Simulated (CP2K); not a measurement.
Band structure of TiTe₂ (P1, 3 atoms in the cell).

```
TiTe2
1.0
    3.82421     0.00000     0.00000
   -1.91210     3.31186     0.00000
    0.00000     0.00000     6.71825
Ti Te
1 2
Direct
  0.99591   0.00086   0.99983
  0.66878   0.33080   0.74998
  0.33531   0.66834   0.25019
```

Method: PBE, GPW, DZVP-MOLOPT-SR-GTH basis, GTH-PBE potentials (GTH_POTENTIALS) in CP2K 2026.2.

Settings: CUTOFF = 600 Ry; REL_CUTOFF = 40 Ry; SMEAR/METHOD = GAUSSIAN; SIGMA = 0.136 eV; KPOINTS/SCHEME = MONKHORST-PACK 6 6 3; GAMMA_CENTERED = T; XC_FUNCTIONAL = PBE; Ti/BASIS_SET = DZVP-MOLOPT-SR-GTH; Ti/POTENTIAL = GTH-PBE-q12; Te/BASIS_SET = DZVP-MOLOPT-SR-GTH; Te/POTENTIAL = GTH-PBE-q6; METHOD = GPW; EPS_DEFAULT = 1e-10; EXTRAPOLATION = USE_GUESS.

The starting cell comes from a database of computed structures (which also holds hypothetical and non-ambient phases and stackings), without a prior relaxation at this level. Its atoms were displaced at random from the sites of space group no. 164. Spin-orbit coupling is off. Spin polarisation is off, so a magnetic state, if there is one, cannot be reached. Values carry the incompleteness of an atom-centred basis.

Levels in eV from the Fermi level, bands 9 to 14:
```
point      9     10     11     12     13    14
-----  -----  -----  -----  -----  -----  ----
Γ      -1.78   0.26   0.33   0.34   0.42  0.91
M      -2.48  -2.37  -1.85  -1.09   0.05  1.04
K      -3.59  -2.40  -2.27  -2.24   0.90  1.32
A      -1.75  -1.74   0.32   0.32   0.72  0.73
L      -2.36  -2.01  -1.15  -0.78  -0.18  1.04
H      -3.74  -2.97  -1.77  -1.76   0.91  1.03
```

Bands cross the Fermi level along this path, so the cell is metallic at this level.

Higher empty bands are left out: an atom-centred basis made for the valence describes them poorly.
